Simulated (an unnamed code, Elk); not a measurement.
An unnamed-code input for a self-consistent single point of YbIr₂ (Fd-3m, 6 atoms in the cell) (DFT, LDA (PW92), plane waves, PAW files made with PBE):

Unnamed-code input:
```yaml
# YbIr2
crystal:
  lattice:
    - [0.00000000, 3.76837500, 3.76837500]
    - [3.76837500, 0.00000000, 3.76837500]
    - [3.76837500, 3.76837500, 0.00000000]
  atoms:
    - { symbol: Yb, position: [0.00000000, 0.00000000, 0.00000000] }
    - { symbol: Yb, position: [0.25000000, 0.25000000, 0.25000000] }
    - { symbol: Ir, position: [0.12500000, 0.62500000, 0.62500000] }
    - { symbol: Ir, position: [0.62500000, 0.62500000, 0.12500000] }
    - { symbol: Ir, position: [0.62500000, 0.12500000, 0.62500000] }
    - { symbol: Ir, position: [0.62500000, 0.62500000, 0.62500000] }
basis:
  ecutwfc: 420.0
kpoints:
  mp_grid: { grid: [8, 8, 8] }
hamiltonian:
  xc: lda
  pseudopotentials: { paw: { folder: ./paw }, kind: paw }
scf:
  occupations: { method: gaussian, width: 0.05 }
output:
  forces: true
  eigenvalues: true
  stress: true
```

Task: Translate this input to Elk.

Result: This is the input that was run; spellings and numerical settings could be chosen otherwise.

```
tasks
  0

xctype
  3

rgkmax
  7.0

stype
  0

swidth
  0.00183747

avec
    0.0000000000    7.1211966849    7.1211966849
    7.1211966849    0.0000000000    7.1211966849
    7.1211966849    7.1211966849    0.0000000000

sppath
  './'

atoms
  2   : nspecies
  'Yb.in'   : spfname
  2   : natoms; atposl, bfcmt below
  0.0000000000  0.0000000000  0.0000000000    0.0 0.0 0.0
  0.2500000000  0.2500000000  0.2500000000    0.0 0.0 0.0
  'Ir.in'   : spfname
  4   : natoms; atposl, bfcmt below
  0.1250000000  0.6250000000  0.6250000000    0.0 0.0 0.0
  0.6250000000  0.6250000000  0.1250000000    0.0 0.0 0.0
  0.6250000000  0.1250000000  0.6250000000    0.0 0.0 0.0
  0.6250000000  0.6250000000  0.6250000000    0.0 0.0 0.0

ngridk
  8 8 8
```

The Elk input covers only the ground-state run: the forces and stress that the unnamed-code input asks for are not requested in it. Basis settings and potentials, where a program has them, do not carry over. This input uses DFT, LDA (PW92), all-electron FP-LAPW, Elk's shipped species files, default APW+lo basis. LDA parametrisations can differ slightly between programs.

The starting cell comes from a database of computed structures (which also holds hypothetical and non-ambient phases and stackings), without a prior relaxation at this level.
